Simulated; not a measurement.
SiC (model structure, started from the h-BN type, P6₃/mmc, No. 194, 4 atoms in the cell): properties by level of theory

```json
[
 {"level (code)": "PBE", "lattice parameter a (Å)": "3.165", "lattice parameter c (Å)": "[?]", "enthalpy of formation (eV/atom)": "0.250"},
 {"level (code)": "PBEsol", "lattice parameter a (Å)": "3.166", "lattice parameter c (Å)": "4.697", "enthalpy of formation (eV/atom)": "[?]"},
 {"level (code)": "PBE-D3(BJ)", "lattice parameter a (Å)": "[?]", "lattice parameter c (Å)": "4.682", "enthalpy of formation (eV/atom)": "0.176"}
]
```

### Question
What belongs in the gaps?

### Answer

- PBE, lattice parameter c (Å): 4.872
- PBEsol, enthalpy of formation (eV/atom): 0.182
- PBE-D3(BJ), lattice parameter a (Å): 3.160

The program's density-functional and Hartree–Fock values are scalar-relativistic unless marked +SOC, with PAW data made under PBE.

The computed numbers hold no vibrational or temperature effects.

A model structure was made by putting elements into a prototype or built by hand; it is no filed structure, need not be a known phase, and can be a saddle point held by its symmetry.
